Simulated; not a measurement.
We consider GePd2 (P-62m, No. 189; cell taken from a computed entry), described by PBE-D3(BJ) (plane waves, PAW).

Run with plane-wave cutoff 500 eV, scalar-relativistic PAW data made under PBE.

Computed at the level's own relaxed cell.

Task: Estimate the equilibrium volume per atom, lattice constant a and lattice parameter c that the calculation returns.

Result: 
- equilibrium volume per atom = 14.81 Å³/atom
- lattice constant a = 6.751 Å
- lattice parameter c = 3.377 Å

Note: the relaxation could not lower the start's symmetry, so the cell can be a saddle point above a distorted one.

Static lattice: no zero-point or thermal effects.

Computing time: around 10 core-minutes (rough).
